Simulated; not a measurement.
Take TiC in the rock salt structure (space group Fm-3m, No. 225; relaxed with 0.1 eV smearing) as the base.

```
TiC
1.0
    0.00000     2.16654     2.16654
    2.16654     0.00000     2.16654
    2.16654     2.16654     0.00000
Ti C
1 1
Direct
  0.00000   0.00000   0.00000
  0.50000   0.50000   0.50000
```

Cartesian axes are those of the cell as printed.

All numbers come from PBE (plane waves to 420 eV, PAW, no SOC).

For the base:

- Shortest interatomic distance = 216.7 pm

The change: the cell is compressed by 2.00 % along z with no lateral relaxation, atoms relaxed at fixed cell.

### Question
What does the calculation give for the stress, energy relative to the base and shortest interatomic distance after the change?

### Answer
The stress (xx, yy, zz, yz, xz, xy; compression positive) amounts to (2.5, 2.5, 11.4, 0.0, 0.0, 0.0) GPa; the energy increases by 7.0 meV/atom; the shortest interatomic distance drops by 4.33 pm to 212.3 pm.

The cells carry an imposed strain or load. Whether these cells are dynamically stable was not tested. All final runs are without spin polarisation.

The program is a quantum-chemistry and plane-wave code.
